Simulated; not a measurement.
Base system: K2S in the anti-fluorite structure (space group Fm-3m, No. 225; a = 7.336 Å). Axes: x, y, z lie along the cube axes.

All numbers come from PBEsol, no spin-orbit coupling.

It is then changed as follows: the cell is compressed by 2.00 % along z with no lateral relaxation; the atoms relax in the strained cell.

Task: Predict the stress tensor and what it implies for the stiffness.

Result: Stress of the strained cell less that of the base (GPa, compression positive):
```
   0.26    0.00    0.00
   0.00    0.26    0.00
   0.00    0.00    0.74
```

Then −Δσ_ii/ε with ε = -0.0200 gives secant stiffness values (nonlinear terms included at this strain): C33 ≈ 37 GPa, C13 ≈ 13 GPa and C23 ≈ 13 GPa.

Stability against distortions was not tested.
